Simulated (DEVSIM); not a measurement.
InP p-i-n diode

Device: InP p-i-n diode, at 300 K.

```csv
layer (left to right),material,thickness (μm),Nd (cm⁻³),Na (cm⁻³),τn (s),τp (s)
1,InP,1.30,-,7.8e17,7.4e-10,7.4e-10
2,InP,18.0,1e12,-,7.4e-10,7.4e-10
3,InP,1.10,1.9e17,-,7.4e-10,7.4e-10
```

Left contact: ohmic. Right contact: ohmic. Voltage is applied to the left contact. Recombination: SRH at mid-gap, radiative, Auger. Mobility is constant in doping.

This is a model device: material constants are rounded textbook-type values typed into the input, and sizes, dopings and lifetimes were drawn at random. Values at 300 K.

| parameter | InP |
|---|---|
| gap (eV) | 1.344 |
| affinity (eV) | 4.38 |
| permittivity | 12.5 |
| Nc (cm⁻³) | 5.7e17 |
| Nv (cm⁻³) | 1.1e19 |
| μn (cm²/Vs) | 5200 |
| μp (cm²/Vs) | 170 |
| B (cm³/s) | 1.2e-10 |
| Cn (cm⁶/s) | 9e-31 |
| Cp (cm⁶/s) | 9e-31 |

DEVSIM, 1D drift-diffusion, Boltzmann statistics, complete ionisation; no tunnelling, impact ionisation, image-force lowering or self-heating.

```
Item                                            Result
---------------------------------------------  -------
Potential step across the device at zero bias  1.247 V
Dark forward voltage at 1 A/cm²                1.210 V
```

Dark forward current:

(V (V), J (A/cm²)): (0.05, 2.7e-7); (0.10, 9.4e-7); (0.20, 7.4e-6); (0.25, 2.0e-5); (0.30, 5.4e-5); (0.35, 0.00014); (0.45, 0.00098); (0.50, 0.0025); (0.55, 0.0062); (0.65, 0.030); (0.70, 0.058); (0.75, 0.097); (0.85, 0.21); (0.90, 0.29); (0.95, 0.37); (1.00, 0.46); (1.10, 0.69); (1.15, 0.82); (1.20, 0.97); (1.30, 1.3); (1.35, 1.5); (1.40, 1.7); (1.50, 2.2); (1.55, 2.5); (1.60, 2.8); (1.65, 3.1); (1.75, 3.8); (1.80, 4.2)

Dark reverse current:

```
V (V)  J (A/cm²)
-----  ---------
-0.04    -1.1e-7
-0.10    -2.2e-7
-0.20    -3.4e-7
-0.30    -4.4e-7
-0.40    -5.2e-7
-0.60    -6.4e-7
-0.80    -7.4e-7
-1.00    -8.3e-7
-1.30    -9.3e-7
-1.60    -1.0e-6
-2.00    -1.1e-6
```
